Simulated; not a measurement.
## WS2 under a change: x(Pb) = 0.5, 12 atoms, Pmma

Consider WS₂ in the 2H-MoS2 type structure (space group P6_3/mmc, No. 194; a = 3.1541 Å, c = 12.1373 Å; layered, stacked along the Cartesian z axis).

The other end (x = 1) is Pb$_{2}$W (space group P6_3/mmc, No. 194; a hypothetical phase, not in the database extracts checked; layered, stacked along the Cartesian z axis): 24.01 Å³/atom, gap zero; this end may not be an ambient phase.

One thing is altered: Pb replaces 50.0 % of the S, ordered in a cell of 12 atoms (starting symmetry Pmma) and fully relaxed.

Calculations: unnamed code, PBE-D3(BJ), PAW, cutoff 420 eV, spin-orbit coupling left out. k-mesh 4×15×9 (Γ-centred); smearing 0.05 eV (Fermi–Dirac), for the changed cell.

The volume per atom increases by 2.706 Å³, from 17.43 Å³ to 20.13 Å³ and the density goes up by 3.757 g/cm³ (7.88 g/cm³ → 11.63 g/cm³). The band gap goes from 0.88 eV to zero and the mixing energy amounts to 0.00 eV/atom (to 0.01 eV only: unlike meshes or grids) (against an end that may be hypothetical). The deviation of the volume from the linear (Vegard-type) interpolation amounts to -2.8 %.

Final structure:

```xyz
12
Lattice="14.6606 0.0000 0.0000 0.0000 3.0463 0.0000 0.0000 0.0000 5.4097" Properties=species:S:1:pos:R:3 pbc="T T T"
W      3.6652     0.0000     3.0124
W      3.6652     1.5232     0.5099
W     10.9955     1.5232     4.8998
W     10.9955     0.0000     2.3973
Pb     8.3970     0.0000     4.0644
S      9.4740     1.5232     1.3573
S      2.1437     1.5232     4.0524
Pb     1.0667     0.0000     1.3453
S      5.1867     1.5232     4.0524
Pb     6.2636     0.0000     1.3453
Pb    13.5939     0.0000     4.0644
S     12.5170     1.5232     1.3573
```

Cost of the whole job for the changed cell (relaxation, final SCF and bands): about 18 core-minutes (a rough figure).

These are small ordered cells, not random alloys; other orderings at the same x differ. Spin-orbit coupling, missing from the scalar runs, can matter with W. Stability against distortions was not tested. The final runs are not spin-polarised. Pb2W changed shape or symmetry markedly on relaxing and may have left the parent's structure type. Pb2W has a high density of states at the Fermi level and may be magnetic at this level. Under x(Pb) = 0.5, 12 atoms, Pmma the cell changed shape so far that it is another structure.
